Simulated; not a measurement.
Take CsPbBr$_{3}$ in the cubic perovskite structure (space group Pm-3m, No. 221) as the base.

```xyz
5
Lattice="6.0028 0.0000 0.0000 0.0000 6.0028 0.0000 0.0000 0.0000 6.0028" Properties=species:S:1:pos:R:3 pbc="T T T"
Cs     0.0000     0.0000     0.0000
Pb     3.0014     3.0014     3.0014
Br     0.0000     3.0014     3.0014
Br     3.0014     3.0014     0.0000
Br     3.0014     0.0000     3.0014
```

Cartesian axes are those of the cell as printed.

Method: PBE, no spin-orbit coupling, earlier PAW set.

For the base:

```
Quantity                        Result
-----------------------------  -------
Shortest interatomic distance  3.001 Å
```

Now apply this change: tensile biaxial strain of 2.31 % in the plane normal to [111], as in epitaxy on a mismatched substrate; the out-of-plane cell vector and the atoms relax.

Problem. Predict the new ratio −ε⊥/ε∥ and shortest interatomic distance.

Solution. The ratio −ε⊥/ε∥ is 1.24; the shortest interatomic distance rises by 0.0184 Å (3.001 Å → 3.020 Å).

Whether these cells are dynamically stable was not tested. Many cubic perovskites are stable only at high temperature; tilts and polar distortions were not tested. This is not the structure that CsPbBr3 has at room temperature and ambient pressure.
